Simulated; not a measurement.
```
CdS
1.0
    4.14090     0.00000     0.00000
   -2.07045     3.58612     0.00000
    0.00000     0.00000     6.62552
Cd S
2 2
Direct
  0.33333   0.66667   0.99721
  0.66667   0.33333   0.49721
  0.33333   0.66667   0.37779
  0.66667   0.33333   0.87779
```

Level of theory: r2SCAN with spin-orbit coupling, rigid bands (plane waves, PAW). Condition of this run: uniaxial stress along c of 0.8 GPa (compression positive) (the target of the relaxation). How the cell was made: cell and atoms relaxed with PBEsol, then loaded as said.

Task: Predict the hole conductivity mass (n e² τ/σ) at 300 K, by direction if it differs.

Result: 1.31 (x), 1.31 (y), 1.21 (z) mₑ.

Task: What conductivity effective mass do dilute electrons have at 300 K?

Result: 0.176 (x), 0.176 (y), 0.168 (z) mₑ.

Task: And the band gap?

Result: 1.72 eV at this level; semilocal functionals usually fall short of the measured gap.

Rigid bands, one relaxation time for all states, no polarons. Geometry: cell and atoms relaxed with PBEsol.
